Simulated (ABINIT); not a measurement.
A self-consistent single point of a (001) slab of Y (cut from a parent of space group no. 194; 4 atoms in the cell) with ABINIT.

Method: PBE, PAW (JTH v2.0 PBE PAW) (plane waves; ABINIT).

The change in words: lattice scaled in the plane by 0.98. Reference geometry:
```xyz
4
Lattice="3.6375 0.0000 0.0000 -1.8188 3.1502 0.0000 0.0000 0.0000 24.7385" Properties=species:S:1:pos:R:3 pbc="T T T"
Y      0.0000     0.0000    16.7385
Y      0.0000     0.0000    10.9128
Y      0.0000     2.1001     8.0000
Y      1.8188     1.0501    13.8257
```

Reference input (self-consistent single point, DFT, PBE, plane waves, PAW (JTH v2.0 PBE PAW)): pseudos = [Y.GGA_PBE-JTH.xml]; ecut = 40 Ry; pawecutdg = 80 Ry; ixc = 11; occopt = 7; tsmear = 0.00734986 Ha; ngkpt = 10 10 1; nshiftk = 1; shiftk = 0 0 0; potentials = JTH v2.0 PBE PAW; nband = 29; kptopt = 1. This run's input differs from it in these lines:

```diff
@@ -3,6 +3,6 @@
 pseudos "Y.GGA_PBE-JTH.xml"
-acell 6.8739107633 6.8739107633 46.7489897341
+acell 6.7364324765 6.7364324765 46.7489897341
 rprim
-         1.0000000000    0.0000000735    0.0000000000
-        -0.5000000636    0.8660253671    0.0000000000
+         1.0000000000    0.0000000995    0.0000000000
+        -0.5000000861    0.8660253541    0.0000000000
          0.0000000000    0.0000000000    1.0000000000
```

Output, abridged:

```
--- !BeginCycle
solver: {iscf: 17, nstep: 80, nline: 4, wfoptalg: 10, }
tolerances: {tolvrs: 1.00E-08, }
...

     iter   Etot(hartree)      deltaE(h)  residm     nres2
 ETOT  1  -154.69355658425    -1.547E+02 9.204E-02 5.022E+00
 ETOT  2  -154.94774986512    -2.542E-01 2.006E-02 1.779E+01
 ETOT  3  -154.87068528344     7.706E-02 1.676E-02 6.861E+00
 ETOT  4  -154.80328198987     6.740E-02 5.736E-03 6.593E-01
 ETOT  5  -154.81174728936    -8.465E-03 9.805E-03 1.599E+00
   [... 26 lines left out ...]
 ETOT 32  -154.79927486427    -1.796E-07 2.469E-06 8.013E-08
 ETOT 33  -154.79927492448    -6.020E-08 4.228E-06 1.807E-08
 ETOT 34  -154.79927492653    -2.054E-09 1.808E-06 9.661E-08
 ETOT 35  -154.79927493126    -4.723E-09 3.013E-06 2.095E-09
 At SCF step   35       nres2   =  2.10E-09 < tolvrs=  1.00E-08 =>converged.

 Cartesian components of stress tensor (hartree/bohr^3)
  sigma(1 1)=  4.53543951E-06  sigma(3 2)=  0.00000000E+00
  sigma(2 2)=  4.53543939E-06  sigma(3 1)=  0.00000000E+00
  sigma(3 3)=  2.04035010E-05  sigma(2 1)= -6.35044007E-14

 ----iterations are completed or convergence reached----

 reduced coordinates (array xred) for    4 atoms
       0.000000000000      0.000000000000      0.676617000000
       0.000000000000      0.000000000000      0.441126000000
       0.333333333333      0.666666666667      0.323383000000
       0.666666666667      0.333333333333      0.558874000000
 cartesian forces (eV/Angstrom) at end:
    1     -0.00000000000000    -0.00000000000000    -0.18823431976599
   [... lines left out ...]
 Fermi (or HOMO) energy (eV) =   2.00984   Average Vxc (eV)=  -5.36580
   [... lines left out ...]
'-kT*entropy'       : -6.40744441232510E-03
total_energy        : -1.54799283646379E+02
total_energy_eV     : -4.21230272855464E+03
...

-Cartesian components of stress tensor (GPa)         [Pressure= -2.8906E-01 GPa]
- sigma(1 1)=  1.33437215E-01  sigma(3 2)=  0.00000000E+00
- sigma(2 2)=  1.33437211E-01  sigma(3 1)=  0.00000000E+00
- sigma(3 3)=  6.00291622E-01  sigma(2 1)= -1.86836366E-09

 Calculation completed.
```

The run converged in 35 iterations. 

The starting cell was generated: these elements placed on a structure prototype, without a prior relaxation; it need not be a known phase or ordering of this composition. The slab is cut from that crystal, and its faces are unrelaxed. Its lattice was rescaled in the plane by a random factor within 2.5 % of one. For this run, on top of that: lattice scaled in the plane by 0.98. The two faces of this cut differ, and no dipole correction was used.

These are the values that this program gave, and no reference: the one-centre exchange-correlation terms come from a truncated expansion.

Cost on one core of a shared machine: roughly 4 min.
